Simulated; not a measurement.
```
W
1.0
    2.77819     0.00000     0.00000
   -1.38910     2.40599     0.00000
    0.00000     0.00000    34.48394
W
14
Direct
  0.00000   0.00000   0.99953
  0.33333   0.66667   0.07123
  0.00000   0.00000   0.14286
  0.33333   0.66667   0.21449
  0.00000   0.00000   0.28618
  0.33333   0.66667   0.35741
  0.66667   0.33333   0.42831
  0.00000   0.00000   0.49953
  0.66667   0.33333   0.57123
  0.00000   0.00000   0.64286
  0.66667   0.33333   0.71449
  0.00000   0.00000   0.78618
  0.66667   0.33333   0.85741
  0.33333   0.66667   0.92831
```

Computed with PBE (plane waves to 420 eV, PAW). Scalar-relativistic, without spin–orbit coupling; with elements this heavy it can move edges by tenths of an eV. Its k-point mesh 27×27×3, Fermi–Dirac width 0.1 eV.

Task: This stack holds a planar fault. Which, and at what energy?

Result: 2 × I2 fault in 2H of W (in a parent form that need not be the stable one), layers hhhhhcchhhhhcc; about -180 mJ/m² each.
